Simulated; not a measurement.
## Al on a Ta site (middle of the slab) in a 3x3 cell of the 1x1 (110) surface of bcc Ta

These are PBE (plane waves to 420 eV, PAW) values and carry that method's errors.

Set-up: 36 atoms, 6.8 Å thick at the start (thin: gaps and levels are the slab's own); mesh 4x4x1; 0.1 eV smearing; dipole correction on; 9 atoms held, the rest relaxed; start symmetry kept, larger cells not searched; no spin, no spin-orbit, no U.

The formation energy against fcc Al, bcc Ta comes out as -1.12 kcal/mol. The work function of the top face is 4.76 eV. The change of the work function is -0.005 eV. The change of the step from the bottom to the top vacuum level, against the clean slab comes out as -0.031 eV. The energy released by relaxation is 0.044 eV and the largest move of any atom, that of the Al atom itself, comes out as 0.08 Å.
